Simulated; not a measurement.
System: CrCl2 (Pnnm, No. 58). Method: r²SCAN (plane waves, PAW).

Settings: plane-wave cutoff 500 eV, 6×6×12 k mesh (along the axes of the cell as run), Fermi–Dirac smearing 0.05 eV, ferromagnetic order (Cr moments parallel), scalar-relativistic PAW data made under PBE.

Computed at the level's own relaxed cell.

### Question
Give the computed equilibrium volume per atom and band gap.

### Answer

equilibrium volume per atom: 23.36 Å³/atom
band gap: 1.07 eV (on the SCF k mesh)

Note: the ferromagnetic order was assumed, not searched for or taken from measurement; real CrCl2 orders antiferromagnetically at low temperature, and the gap can differ there.

The computed numbers hold no vibrational or temperature effects.
